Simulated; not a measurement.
The reference is PbS in the rock salt structure (space group Fm-3m, No. 225; a = 6.0089 Å).

Method: PBE, PAW, 420 eV (no spin-orbit coupling).

Strains are applied to the cell and any free atomic positions relax.

One change was made to it. Results:

The pressure goes from zero to 47.2 kbar; the valley order (the lowest conduction-band minima on the path, energy above the VBM, named in the base's zone) goes from L along ⟨111⟩ 0.49 eV; a point along ⟨110⟩, about 0.6 Å⁻¹ from Γ 1.36 eV to L along ⟨111⟩ 0.21 eV; a point along ⟨110⟩, about 0.7 Å⁻¹ from Γ 1.16 eV; the energy grows by 27 meV/atom; the electron mass changes from 0.16 mₑ (at L) to 0.075 mₑ along k, 0.16 mₑ across (at L).

Problem. Which of these changes matches the shifts?
A. isotropic strain −2.00 %
B. isotropic strain −2.50 %
C. isotropic strain +2.00 %
D. isotropic strain +1.50 %

Solution. B, isotropic strain −2.50 %. The mean gap deformation potential ΔEg/Δln V is +3.7 eV. For comparison, the valley order in the other runs: isotropic strain −2.00 % gives L along ⟨111⟩ 0.27 eV; a point along ⟨110⟩, about 0.7 Å⁻¹ from Γ 1.21 eV; isotropic strain +2.00 % gives L along ⟨111⟩ 0.67 eV; a point along ⟨110⟩, about 0.6 Å⁻¹ from Γ 1.48 eV; isotropic strain +1.50 % gives L along ⟨111⟩ 0.63 eV; a point along ⟨110⟩, about 0.6 Å⁻¹ from Γ 1.45 eV.

Spin-orbit coupling, missing from the scalar runs, can matter with Pb. Masses are band curvatures over ±0.01 Å⁻¹ around the edge. Along k means along the line from Γ to the band edge. Stability against distortions was not tested. The zero or small gap of PbS under isotropic strain −2.50 % and PbS under isotropic strain −2.00 % can change with the level of theory.
